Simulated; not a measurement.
Here is the system:

```yaml
crystal:
  lattice:
    - [0.00000, 3.15697, 3.19199]
    - [3.15697, 0.00000, 3.19199]
    - [3.15697, 3.15697, 0.00000]
  atoms:
    - { symbol: Mg, position: [0.75000, 0.75000, 0.75000] }
    - { symbol: Mg, position: [0.25000, 0.25000, 0.25000] }
    - { symbol: Ge, position: [0.00000, 0.00000, 0.00000] }
```

Calculation: PBEsol with spin-orbit coupling, rigid bands (plane waves, PAW). Condition of this run: biaxial stress xx = yy = 1 GPa (compression positive) (the target of the relaxation). Cell: cell and atoms relaxed with PBEsol, then loaded as said.

### Question
Is this a good metal at this level?

### Answer
No. No gap shows, but r2SCAN opens one on the same cell, so the missing gap may be the functional's error (that test had no spin-orbit coupling). N(E_F) = 0.044 states/eV a cell at 300 K and the Drude plasma energy along the best axis is 0.32 eV, several times under that of a simple or noble metal.
